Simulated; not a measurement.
**PbO: pressure series**

Base system: PbO (space group P4/nmm, No. 129).

```
CELL_PARAMETERS angstrom
      3.96959     0.00000     0.00000
      0.00000     3.96959     0.00000
      0.00000     0.00000     4.70543
ATOMIC_POSITIONS crystal
  Pb 0.50000 0.00000 0.74936
  Pb 0.00000 0.50000 0.25064
  O  0.50000 0.50000 0.00000
  O  0.00000 0.00000 0.00000
```

Cell and atoms are relaxed at each pressure.

Computed with PBEsol-D3(BJ)/PAW, spin-orbit coupling left out.

Notes on the quantities. enthalpy: H = E + PV relative to the base's energy.

| variant | smallest direct gap | enthalpy | shortest interatomic distance | band gap |
|---|---|---|---|---|
| base | 1.97 eV | – | 2.309 Å | 0.90 eV |
| pressure −2 GPa | 2.19 eV | -0.24 eV/atom | 2.320 Å | 1.27 eV |
| pressure −1 GPa | 2.09 eV | -0.12 eV/atom | 2.314 Å | 1.03 eV |
| pressure 0.3 GPa | 1.94 eV | +0.03 eV/atom | 2.307 Å | 0.87 eV |
| pressure 0.7 GPa | 1.91 eV | +0.08 eV/atom | 2.306 Å | 0.84 eV |
| pressure 1.5 GPa | 1.85 eV | +0.17 eV/atom | 2.303 Å | 0.78 eV |
| pressure 3 GPa | 1.78 eV | +0.33 eV/atom | 2.298 Å | 0.71 eV |
| pressure 5 GPa | 1.72 eV | +0.54 eV/atom | 2.292 Å | 0.67 eV |
| pressure 7.5 GPa | 1.67 eV | +0.80 eV/atom | 2.287 Å | 0.65 eV |
| pressure 10 GPa | 1.47 eV | +1.05 eV/atom | 2.283 Å | 0.58 eV |

Spin-orbit coupling, missing from the scalar runs, can matter with Pb. Load acts through the strain it causes; cell and atoms are relaxed under it. No phonon test of stability was made. Competing high-pressure phases were not computed.
